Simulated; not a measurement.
A structure of (GeTe)7/(NaBr)7 rock salt (110) superlattice on GeTe (GeTe held in this type, which need not be the stable form) off equilibrium:

```
CELL_PARAMETERS angstrom
      4.24763     0.00000     0.00000
      0.00000     6.01280     0.00000
      0.00000     0.00000    29.85960
ATOMIC_POSITIONS crystal
  Ge 0.00000 0.00000 0.00000
  Te 0.00000 0.50000 0.00000
  Ge 0.50000 0.50000 0.07113
  Te 0.50000 0.00000 0.07113
  Ge 0.00000 0.00000 0.14225
  Te 0.00000 0.50000 0.14225
  Ge 0.50000 0.50000 0.21338
  Te 0.50000 0.00000 0.21338
  Ge 0.00000 0.00000 0.28451
  Te 0.00000 0.50000 0.28451
  Ge 0.50000 0.50000 0.35563
  Te 0.50000 0.00000 0.35563
  Ge 0.00000 0.00000 0.42676
  Te 0.00000 0.50000 0.42676
  Na 0.50000 0.50000 0.49819
  Br 0.50000 0.00000 0.49819
  Na 0.00000 0.00000 0.56992
  Br 0.00000 0.50000 0.56992
  Na 0.50000 0.50000 0.64165
  Br 0.50000 0.00000 0.64165
  Na 0.00000 0.00000 0.71338
  Br 0.00000 0.50000 0.71338
  Na 0.50000 0.50000 0.78511
  Br 0.50000 0.00000 0.78511
  Na 0.00000 0.00000 0.85684
  Br 0.00000 0.50000 0.85684
  Na 0.50000 0.50000 0.92857
  Br 0.50000 0.00000 0.92857
```

Level of theory: PBE (plane waves to 420 eV, PAW). No spin–orbit coupling. Its k-point mesh 7×5×1, Fermi–Dirac width 0.01 eV.

Problem. What forces act on the atoms (eV/Å, in the order given), and what is the pressure?

Solution. 
```tsv
atom	Fx	Fy	Fz
Ge1	0.000	0.000	0.614
Te2	0.000	0.000	0.608
Ge3	0.000	0.000	-0.337
Te4	0.000	0.000	-0.364
Ge5	0.000	0.000	0.154
Te6	0.000	0.000	0.093
Ge7	0.000	0.000	0.000
Te8	0.000	0.000	0.000
Ge9	0.000	0.000	-0.154
Te10	0.000	0.000	-0.093
Ge11	0.000	0.000	0.337
Te12	0.000	0.000	0.364
Ge13	0.000	0.000	-0.614
Te14	0.000	0.000	-0.608
Na15	0.000	0.000	0.386
Br16	0.000	0.000	0.208
Na17	0.000	0.000	0.050
Br18	0.000	0.000	0.068
Na19	0.000	0.000	-0.004
Br20	0.000	0.000	-0.012
Na21	0.000	0.000	0.000
Br22	0.000	0.000	0.000
Na23	0.000	0.000	0.004
Br24	0.000	0.000	0.012
Na25	0.000	0.000	-0.050
Br26	0.000	0.000	-0.068
Na27	0.000	0.000	-0.386
Br28	0.000	0.000	-0.208
```

Pressure: 0.31 GPa.
